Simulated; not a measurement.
A self-consistent single point of AgGaSe2 (P1, 8 atoms in the cell) with the unnamed code.

Method: PBE (plane waves, PAW; the unnamed code).

The change in words: atoms moved at random. Reference geometry:
```yaml
crystal:
  lattice:
    - [-2.95127, 2.95127, 5.36058]
    - [2.95127, -2.95127, 5.36058]
    - [2.95127, 2.95127, -5.36058]
  atoms:
    - { symbol: Ga, position: [0.50000, 0.50000, 0.00000] }
    - { symbol: Ga, position: [0.25000, 0.75000, 0.50000] }
    - { symbol: Ag, position: [0.00000, 0.00000, 0.00000] }
    - { symbol: Ag, position: [0.75000, 0.25000, 0.50000] }
    - { symbol: Se, position: [0.87500, 0.83500, 0.46000] }
    - { symbol: Se, position: [0.16500, 0.62500, 0.04000] }
    - { symbol: Se, position: [0.37500, 0.41500, 0.54000] }
    - { symbol: Se, position: [0.58500, 0.12500, 0.96000] }
```

Reference input (self-consistent single point, DFT, PBE, plane waves, default PAW files): kpoints.mp_grid.grid = 3 3 3; hamiltonian.xc = pbe; hamiltonian.pseudopotentials = {kind: paw} (the program's default PAW files); scf.occupations.method = fermi_dirac; scf.occupations.width = 0.0015 Ry. This run's input differs from it in these lines:

Unnamed-code input:
```diff
@@ -7,10 +7,10 @@
   atoms:
-    - { symbol: Ga, position: [0.50000000, 0.50000000, 0.00000000] }
-    - { symbol: Ga, position: [0.25000000, 0.75000000, 0.50000000] }
-    - { symbol: Ag, position: [0.00000000, 0.00000000, 0.00000000] }
-    - { symbol: Ag, position: [0.75000000, 0.25000000, 0.50000000] }
-    - { symbol: Se, position: [0.87500000, 0.83500000, 0.46000000] }
-    - { symbol: Se, position: [0.16500000, 0.62500000, 0.04000000] }
-    - { symbol: Se, position: [0.37500000, 0.41500000, 0.54000000] }
-    - { symbol: Se, position: [0.58500000, 0.12500000, 0.96000000] }
+    - { symbol: Ga, position: [0.50367600, 0.50795700, 0.01972700] }
+    - { symbol: Ga, position: [0.25318500, 0.73842200, 0.48502600] }
+    - { symbol: Ag, position: [-0.00253100, 0.00336000, -0.00576600] }
+    - { symbol: Ag, position: [0.75211900, 0.24244600, 0.49726800] }
+    - { symbol: Se, position: [0.87683100, 0.84027800, 0.46958900] }
+    - { symbol: Se, position: [0.15446000, 0.62732900, 0.03502400] }
+    - { symbol: Se, position: [0.38125800, 0.42109500, 0.54507500] }
+    - { symbol: Se, position: [0.58100200, 0.11911100, 0.95405700] }
 kpoints:
```

Output (repeated stretches shortened):

```
SCF iter   1: F=—  HF=-44626.531255 eV  |F-HF|=—  |Δ(HF+E_count)|=         —  Δρ=6.16e-4  dr2=4.93e-4  ethr=1.77e-3  ⟨swp⟩=6.0  Hψ=3641  notcnv=0
all-band conjugate gradients solve this SCF's bands
preconditioner: auto → Resta (q_TF=auto, 2.562 Å⁻¹)
SCF iter   2: F=—  HF=-44626.535060 eV  |F-HF|=—  |Δ(HF+E_count)|=   3.81e-3  Δρ=3.77e-4  dr2=2.02e-4  ethr=3.85e-7  ⟨swp⟩=3.0  Hψ=2447  notcnv=0  defer=57
   [... lines left out ...]
SCF iter   4: F=—  HF=-44626.535275 eV  |F-HF|=—  |Δ(HF+E_count)|=   1.07e-4  Δρ=4.04e-5  dr2=2.25e-6  ethr=2.78e-8  ⟨swp⟩=2.5  Hψ=1619  notcnv=0  defer=57
SCF iter   5: F=—  HF=-44626.535277 eV  |F-HF|=—  |Δ(HF+E_count)|=   1.88e-6  Δρ=1.65e-5  dr2=5.00e-7  ethr=1.76e-9  ⟨swp⟩=2.0  Hψ=1624  notcnv=0  defer=57
SCF iter   6: F=—  HF=-44626.535278 eV  |F-HF|=—  |Δ(HF+E_count)|=   6.89e-7  Δρ=8.59e-6  dr2=1.44e-7  ethr=3.91e-10  ⟨swp⟩=2.0  Hψ=1485  notcnv=0  defer=57
SCF iter   7: F=-44626.535278 eV  HF=-44626.535278 eV  |F-HF|=2.30e-8  |Δ(HF+E_count)|=   8.00e-9  Δρ=2.94e-6  dr2=1.69e-8  ethr=7.81e-11  ⟨swp⟩=8.3  Hψ=4582  notcnv=0
SCF 1 converged in 7 iterations: F = -44626.535278 eV  dr2 = 1.69e-8
Free energy (F): -44626.535278 eV
Internal energy: -44626.535278 eV  (E = F + TS)
E sigma→0 (E₀):  -44626.535278 eV
Fermi energy:    9.033252 eV
--- Forces (eV/Å), atoms counted from 1 ---
  atom   1  Ga    -0.45403756    -0.39543305     0.20988916
  atom   2  Ga     0.89095624    -0.13577702    -0.53009808
  atom   3  Ag     0.29531762     0.20776913    -0.03164953
  atom   4  Ag     0.00752963    -0.16634947     0.01429608
  atom   5  Se     0.21973349     0.29263560     0.38940155
  atom   6  Se    -0.45161968    -1.03776931     0.48824806
  atom   7  Se    -0.76012566     0.53682923    -0.69634923
  atom   8  Se     0.25224376     0.69810673     0.15625564
--- Stress (GPa, compression-positive) ---
        7.026349       0.412660       0.299696
        0.412660       6.951309      -0.783873
        0.299696      -0.783873       6.700350
  P = ⅓ Tr σ = 6.8927 GPa (68.927 kbar)
  The stress holds the Pulay correction. Without it, at fixed plane waves, as pw.x and ABINIT print it: P = 6.8564 GPa
```

The run converged in 7 iterations. Against the reference run the free energy goes up by 7.6 meV/atom, the pressure hardly changes (6.87 to 6.89 GPa), the largest force goes from 0.818 to 1.233 eV/Å and the gap on the mesh goes from 0.708 to 0.664 eV.

The starting cell has typed, rounded lattice constants, without a prior relaxation at this level. Its lattice was rescaled by a random factor within 2.5 % of one. For this run, on top of that: atoms moved at random. With a pressure of about 7 GPa the cell is away from its equilibrium volume at this level. Forces in this geometry exceed 1 eV/Å. The unnamed code's pressure includes its estimate of the finite-basis (Pulay) stress.
